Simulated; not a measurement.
```xyz
12
Lattice="4.0538 0.0000 0.0000 0.0000 5.7330 0.0000 0.0000 0.0000 25.1346" Properties=species:S:1:pos:R:3 pbc="T T T"
Se     3.0404     2.8861     7.3320
Zn     1.0135     1.7551     7.9943
Se     5.0673     5.6413     9.5644
Zn     3.0404     4.1985     9.4106
Se     7.0942     8.5303    11.5110
Zn     5.0673     7.0870    11.6073
Se     9.1212    11.3968    13.6236
Zn     7.0942     9.9535    13.5273
Se    11.1481    14.2408    15.5702
Zn     9.1212    12.7980    15.7240
Se    13.1750    17.2186    17.8027
Zn    11.1481    16.0876    17.1403
```

No spin polarisation.

Computed with DFT with PBE, PAW potentials and a 420 eV plane-wave cutoff, no spin-orbit coupling. k-mesh 8×6×1 (Γ-centred); smearing 0.05 eV (Fermi–Dirac). The cell is a slab with vacuum along z.

Question: Predict the valence-band top at Γ, gap character, band gap and layer's space group.

Answer: The valence-band top at Γ (three highest levels, from the VBM) comes out as 0.00, -0.15, -0.22 eV and the gap character is direct at Γ. The band gap is 1.65 eV and the layer's space group (with vacuum) is Pmn2_1 (No. 31).

Whether these cells are dynamically stable was not tested. The cell was made from ZnSe in the zinc blende structure (space group F-43m, No. 216) by this change: a free-standing slab of 6 layers (12 atoms, 2 a layer) is cut normal to [110], with 15 Å of vacuum and the in-plane cell held at bulk.
